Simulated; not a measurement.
Unnamed-code run on Ba2PdO3 (Immm, 6 atoms in the cell): self-consistent single point.

Method: PBEsol with spin-orbit coupling, PAW files made with PBE (plane waves; the unnamed code).

```
CELL_PARAMETERS angstrom
     -1.92713     2.04414     6.64229
      1.92713    -2.04414     6.64229
      1.92713     2.04414    -6.64229
ATOMIC_POSITIONS crystal
  Ba 0.64529 0.64529 0.00000
  Ba 0.35471 0.35471 0.00000
  Pd 0.00000 0.00000 0.00000
  O  0.84579 0.84579 0.00000
  O  0.15421 0.15421 0.00000
  O  0.50000 0.00000 0.50000
```

Reference input (self-consistent single point, DFT, PBEsol, plane waves, PAW files made with PBE): kpoints.mp_grid.grid = 6 6 6; hamiltonian.xc = pbesol; hamiltonian.pseudopotentials = {kind: paw} (an earlier, softer set of the program's PAW files); scf.occupations.method = gaussian; scf.occupations.width = 0.136 eV. This run's input differs from it in these lines:

Unnamed-code input:
```diff
@@ -16,3 +16,6 @@
   xc: pbesol
-  pseudopotentials: { paw: { folder: ./paw }, kind: paw }
+  pseudopotentials: { paw: { folder: ./paw }, kind: paw_fr }
+magnetization:
+  noncollinear: true
+  spin_orbit: true
 scf:
```

Output (repeated stretches shortened):

```
SCF iter   1: F=—  HF=-20349.146021 eV  |F-HF|=—  |Δ(HF+E_count)|=         —  Δρ=3.16e-1  dr2=2.70e2  dr2_m=0.00e0 (ungated)  ethr=3.10e-3  |M|=0.00e0 ∫|m|=0.00e0 μB  |m|>n=0.0e0 m-floor=0.0e0 τ_xc=0.0e0  β_m=0.30  ⟨swp⟩=10.6  Hψ=9316  notcnv=0
all-band conjugate gradients solve this SCF's bands
preconditioner: auto → Kerker (q_TF=auto, 2.458 Å⁻¹)
spin=Noncollinear: Kerker preconditioning applied to the charge; magnetization (m_x, m_y, m_z) channels mix plain (no charge-response kernel on spin).
   [... lines left out ...]
SCF iter  13: F=—  HF=-20330.779566 eV  |F-HF|=—  |Δ(HF+E_count)|=   3.13e-7  Δρ=1.22e-5  dr2=1.54e-7  dr2_m=0.00e0 (ungated)  ethr=4.06e-9  |M|=0.00e0 ∫|m|=0.00e0 μB  |m|>n=0.0e0 m-floor=0.0e0 τ_xc=0.0e0  β_m=0.92  ⟨swp⟩=2.0  Hψ=2118  notcnv=0  defer=268
SCF iter  14: F=-20330.779566 eV  HF=-20330.779566 eV  |F-HF|=2.40e-10  |Δ(HF+E_count)|=   7.40e-9  Δρ=2.45e-6  dr2=9.19e-9  dr2_m=0.00e0 (ungated)  ethr=1.79e-10  |M|=0.00e0 ∫|m|=0.00e0 μB  |m|>n=0.0e0 m-floor=0.0e0 τ_xc=0.0e0  ⟨swp⟩=14.5  Hψ=8051  notcnv=0
SCF 1 converged in 14 iterations: F = -20330.779566 eV  dr2 = 9.19e-9
Magnetization: |M| = 0.0000 μB,  M = (+0.0000, +0.0000, +0.0000) μB
Absolute magnetization: 0.0000 μB (∫|m|)
  site 0: m = (+0.0000, +0.0000, +0.0000) μB, |m| = 0.0000 μB  (R = 1.10 Å)
  site 1: m = (+0.0000, +0.0000, +0.0000) μB, |m| = 0.0000 μB  (R = 1.10 Å)
  site 2: m = (+0.0000, +0.0000, +0.0000) μB, |m| = 0.0000 μB  (R = 0.84 Å)
  site 3: m = (+0.0000, +0.0000, +0.0000) μB, |m| = 0.0000 μB  (R = 0.85 Å)
  site 4: m = (+0.0000, +0.0000, +0.0000) μB, |m| = 0.0000 μB  (R = 0.85 Å)
  site 5: m = (+0.0000, +0.0000, +0.0000) μB, |m| = 0.0000 μB  (R = 0.84 Å)
Free energy (F): -20330.779566 eV
Internal energy: -20330.769673 eV  (E = F + TS)
E sigma→0 (E₀):  -20330.774619 eV
Entropy (-TS):   -0.009893 eV (-1.649 meV/atom)
Fermi energy:    10.726309 eV
   [... lines left out ...]
  atom   6  O      0.00000000     0.00000000     0.00000000
--- Stress (GPa, compression-positive) ---
       -2.410721       0.000000       0.000000
        0.000000      -2.174882       0.000000
        0.000000       0.000000      -2.559335
  P = ⅓ Tr σ = -2.3816 GPa (-23.816 kbar)
  The stress holds the Pulay correction. Without it, at fixed plane waves, as pw.x and ABINIT print it: P = -2.6786 GPa
```

The run converged in 14 iterations. Against the reference run the pressure hardly changes (-2.41 to -2.38 GPa) and the largest force moves little (0.060 to 0.061 eV/Å).

The starting cell comes from a database of computed structures (which also holds hypothetical and non-ambient phases and stackings), without a prior relaxation at this level. Its lattice was rescaled by a random factor within 2.5 % of one. The unnamed code's pressure includes its estimate of the finite-basis (Pulay) stress.

Cost on one core of a shared machine: roughly 60 s.
